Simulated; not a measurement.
This input is the reference run, PdF2 in the rutile structure (space group P4_2/mnm, No. 136), computed with DFT with PBEsol, PAW potentials and a 420 eV plane-wave cutoff, without spin-orbit coupling:

Input:
```yaml
crystal:
  lattice:
    - [4.8105535933, 0, 0]
    - [0, 4.8105535933, 0]
    - [0, 0, 3.4713235277]
  atoms:
    - { symbol: Pd, position: [0.5, 0.5, 0.5] }
    - { symbol: Pd, position: [0, 0, 0] }
    - { symbol: F, position: [0.6953239425, 0.6953239425, 0] }
    - { symbol: F, position: [0.3046760575, 0.3046760575, 0] }
    - { symbol: F, position: [0.8046760575, 0.1953239425, 0.5] }
    - { symbol: F, position: [0.1953239425, 0.8046760575, 0.5] }
basis: { ecutwfc: 420, ecutrho_ratio: 4, xc_grid: 2, fft_grid_basis: typed }
kpoints: { mp_grid: { grid: [10, 10, 13] } }
hamiltonian:
  xc: pbesol
  dispersion: none
  pseudopotentials: { kind: paw }
scf: { occupations: { method: fermi_dirac, width: 0.05 }, convergence: { dr2_threshold: 0.0000000006 } }
output: { forces: true, stress: true }
```

Question: Write the input for this change: every lattice vector is stretched by 3.66 %, atoms relaxed at fixed cell.

Answer: 
Input:
```yaml
crystal:
  lattice:
    - [4.9866198548, 0, 0]
    - [0, 4.9866198548, 0]
    - [0, 0, 3.5983739688]
  atoms:
    - { symbol: Pd, position: [0.5, 0.5, 0.5] }
    - { symbol: Pd, position: [0, 0, 0] }
    - { symbol: F, position: [0.6953239425, 0.6953239425, 0] }
    - { symbol: F, position: [0.3046760575, 0.3046760575, 0] }
    - { symbol: F, position: [0.8046760575, 0.1953239425, 0.5] }
    - { symbol: F, position: [0.1953239425, 0.8046760575, 0.5] }
basis: { ecutwfc: 420, ecutrho_ratio: 4, xc_grid: 2, fft_grid_basis: typed }
kpoints: { mp_grid: { grid: [10, 10, 13] } }
hamiltonian:
  xc: pbesol
  dispersion: none
  pseudopotentials: { kind: paw }
scf: { occupations: { method: fermi_dirac, width: 0.05 }, convergence: { dr2_threshold: 0.0000000006 } }
relax: { f_tol: 0.005, max_steps: 50 }
output: { forces: true, stress: true }
checkpoint: { write: state.ck, write_every: 1000 }
```
This is the input that was run.

The cells carry an imposed strain or load. No phonon test of stability was made. Starting moments died away, wholly or in part, for the base; another magnetic solution may exist. No Hubbard U is applied, and correlation can decide whether such a compound is a metal. The final runs are not spin-polarised.
